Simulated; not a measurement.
Start of a relaxation of cubic SrRuO3 (1 1 0) on cubic SrTiO3 (1 1 0) (film strained to the substrate, faces as cut; started ferromagnetic), prepared with a machine-learned potential:

```yaml
crystal:
  lattice:
    - [5.56747, 0.00000, -0.03359]
    - [0.00000, 3.93679, 0.17746]
    - [2.17784, 2.70652, 22.90663]
  atoms:
    - { symbol: Sr, position: [0.17088, 0.07570, 0.02973] }
    - { symbol: Ti, position: [0.67172, 0.57570, 0.02960] }
    - { symbol: O, position: [0.65735, 0.07356, 0.03141] }
    - { symbol: Sr, position: [0.62181, 0.96043, 0.15321] }
    - { symbol: Ti, position: [0.12326, 0.46018, 0.15215] }
    - { symbol: O, position: [0.86293, 0.51066, 0.09700] }
    - { symbol: O, position: [0.36820, 0.51861, 0.08842] }
    - { symbol: O, position: [0.10881, 0.95589, 0.15366] }
    - { symbol: Sr, position: [0.07640, 0.84536, 0.27463] }
    - { symbol: Ti, position: [0.57539, 0.34954, 0.27574] }
    - { symbol: O, position: [0.34921, 0.39969, 0.21152] }
    - { symbol: O, position: [0.84756, 0.39215, 0.21973] }
    - { symbol: O, position: [0.55731, 0.83637, 0.27655] }
    - { symbol: Sr, position: [0.51982, 0.72997, 0.39993] }
    - { symbol: Ti, position: [0.02159, 0.23031, 0.39730] }
    - { symbol: O, position: [0.76006, 0.27135, 0.34317] }
    - { symbol: O, position: [0.26629, 0.28006, 0.33461] }
    - { symbol: O, position: [0.00370, 0.71664, 0.39925] }
    - { symbol: Sr, position: [0.98152, 0.62245, 0.51497] }
    - { symbol: Ti, position: [0.46848, 0.12316, 0.52311] }
    - { symbol: O, position: [0.24142, 0.15638, 0.45763] }
    - { symbol: O, position: [0.74744, 0.14832, 0.46784] }
    - { symbol: O, position: [0.45595, 0.59632, 0.51726] }
    - { symbol: Sr, position: [0.80996, 0.42139, 0.66464] }
    - { symbol: Ru, position: [0.32444, 0.94626, 0.65278], spin: 2.0 }
    - { symbol: O, position: [0.62373, 0.00995, 0.59555] }
    - { symbol: O, position: [0.14843, 0.03516, 0.58109] }
    - { symbol: O, position: [0.30318, 0.43804, 0.66102] }
    - { symbol: Sr, position: [0.24940, 0.32076, 0.77814] }
    - { symbol: Ru, position: [0.74985, 0.81448, 0.78280], spin: 2.0 }
    - { symbol: O, position: [0.04064, 0.87604, 0.72095] }
    - { symbol: O, position: [0.55762, 0.87908, 0.71413] }
    - { symbol: O, position: [0.75713, 0.31383, 0.78352] }
    - { symbol: Sr, position: [0.69834, 0.19284, 0.90744] }
    - { symbol: Ru, position: [0.20403, 0.69464, 0.90576], spin: 2.0 }
    - { symbol: O, position: [0.43642, 0.76621, 0.83415] }
    - { symbol: O, position: [0.92839, 0.74256, 0.85548] }
    - { symbol: O, position: [0.20489, 0.19062, 0.91003] }
    - { symbol: O, position: [0.95404, 0.62574, 0.97676] }
    - { symbol: O, position: [0.45972, 0.63824, 0.96419] }
```

Computed with PBE (plane waves to 420 eV, PAW). Spin–orbit coupling is left out. Its k-point mesh 5×7×1, Fermi–Dirac width 0.05 eV.

Held fixed: cell quantities a, b, gamma; free forces relaxed under 0.04 eV/Å.

What does it relax into, and how much energy is released?

The energy falls by 0.118 eV, and the end has space group P1.

```yaml
crystal:
  lattice:
    - [5.56756, -0.00123, -0.00713]
    - [0.00004, 3.93625, 0.18917]
    - [2.28536, 2.78007, 22.77837]
  atoms:
    - { symbol: Sr, position: [0.17020, 0.07996, 0.02957] }
    - { symbol: Ti, position: [0.67216, 0.58188, 0.02851] }
    - { symbol: O, position: [0.66091, 0.07582, 0.03142] }
    - { symbol: Sr, position: [0.61755, 0.96160, 0.15240] }
    - { symbol: Ti, position: [0.11966, 0.46465, 0.15114] }
    - { symbol: O, position: [0.86510, 0.51081, 0.09714] }
    - { symbol: O, position: [0.36825, 0.51954, 0.08820] }
    - { symbol: O, position: [0.10692, 0.95352, 0.15389] }
    - { symbol: Sr, position: [0.06943, 0.84294, 0.27432] }
    - { symbol: Ti, position: [0.56946, 0.34741, 0.27523] }
    - { symbol: O, position: [0.34680, 0.39569, 0.21185] }
    - { symbol: O, position: [0.84411, 0.38814, 0.22029] }
    - { symbol: O, position: [0.55218, 0.83014, 0.27722] }
    - { symbol: Sr, position: [0.51267, 0.72118, 0.39979] }
    - { symbol: Ti, position: [0.01354, 0.22401, 0.39731] }
    - { symbol: O, position: [0.75287, 0.26533, 0.34374] }
    - { symbol: O, position: [0.25880, 0.27400, 0.33504] }
    - { symbol: O, position: [0.99573, 0.70906, 0.39985] }
    - { symbol: Sr, position: [0.97606, 0.60928, 0.51460] }
    - { symbol: Ti, position: [0.45883, 0.11417, 0.52343] }
    - { symbol: O, position: [0.23101, 0.14905, 0.45863] }
    - { symbol: O, position: [0.73820, 0.13949, 0.46881] }
    - { symbol: O, position: [0.44529, 0.58687, 0.51809] }
    - { symbol: Sr, position: [0.80884, 0.43433, 0.66486] }
    - { symbol: Ru, position: [0.32295, 0.94906, 0.65374], spin: 2.0 }
    - { symbol: O, position: [0.61739, 0.00812, 0.59557] }
    - { symbol: O, position: [0.13877, 0.02285, 0.58408] }
    - { symbol: O, position: [0.31510, 0.44108, 0.66174] }
    - { symbol: Sr, position: [0.26148, 0.32578, 0.77901] }
    - { symbol: Ru, position: [0.76046, 0.82134, 0.78281], spin: 2.0 }
    - { symbol: O, position: [0.04279, 0.88383, 0.71977] }
    - { symbol: O, position: [0.55404, 0.88568, 0.71672] }
    - { symbol: O, position: [0.76935, 0.32294, 0.78115] }
    - { symbol: Sr, position: [0.71372, 0.19944, 0.90665] }
    - { symbol: Ru, position: [0.21512, 0.69965, 0.90635], spin: 2.0 }
    - { symbol: O, position: [0.45345, 0.77069, 0.83459] }
    - { symbol: O, position: [0.94893, 0.75279, 0.85223] }
    - { symbol: O, position: [0.21443, 0.19818, 0.90785] }
    - { symbol: O, position: [0.95736, 0.63159, 0.97541] }
    - { symbol: O, position: [0.46740, 0.64273, 0.96384] }
```
